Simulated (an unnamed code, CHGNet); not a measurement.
# How the formation enthalpy of Be5Au (F-43m, No. 216) moves with the method

No measured value is used here.

| level (code) | value (eV/atom) |
|---|---|
| CHGNet-r²SCAN | -0.081 |
| LDA (unnamed code) | -0.124 |
| PBE (unnamed code) | -0.089 |
| PBE-D3(BJ) (unnamed code) | -0.090 |
| PBE-D4 (unnamed code) | -0.084 |
| r²SCAN (unnamed code) | -0.090 |
| HSE06 (unnamed code) | -0.097 |

Density-functional levels without +SOC have no spin–orbit coupling, which shifts binding energies of heavy elements. PBE-D4: a distance lies near a switch of the dispersion term, which can move the cell. Each level is taken at its own relaxed cell. Cutoffs and k meshes differ between the levels. The unnamed code's density-functional and Hartree–Fock values are scalar-relativistic unless marked +SOC, with PAW data made under PBE.

Machine-learned potentials (CHGNet-r²SCAN) are trained on DFT data: a solid inside that data is no test of them.

The unnamed code is a program for electronic structure.
